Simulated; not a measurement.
GeS2 (I-42d, No. 122, 6 atoms in the cell; start mp-7582) was calculated with LDA (plane waves, PAW).

Settings: plane-wave cutoff 500 eV, 10×10×10 k mesh, gaussian smearing 0.02 eV, scalar-relativistic PAW data made under PBE.

Cell (relaxed at this level):

```xyz
6
Lattice="-2.6854 2.6854 4.5792 2.6854 -2.6854 4.5792 2.6854 2.6854 -4.5792" Properties=species:S:1:pos:R:3 pbc="T T T"
Ge     0.0000     0.0000     0.0000
Ge     0.0000     2.6854     2.2896
S      1.3427     1.3417     3.4344
S      1.3417    -1.3427     5.7240
S      1.3427     1.3436    -1.1448
S      1.3436     4.0280     1.1448
```

Question: Estimate the band gap that the calculation returns.

Answer: 
- band gap = 2.08 eV (on the SCF k mesh)

Note: the relaxation could not lower the start's symmetry, so the cell can be a saddle point above a distorted one.

Spin–orbit coupling is not included.

Computed values are for the static lattice.

A start named mp-… is a Materials Project structure, which need not be a measured phase.

The program is an electronic-structure code.
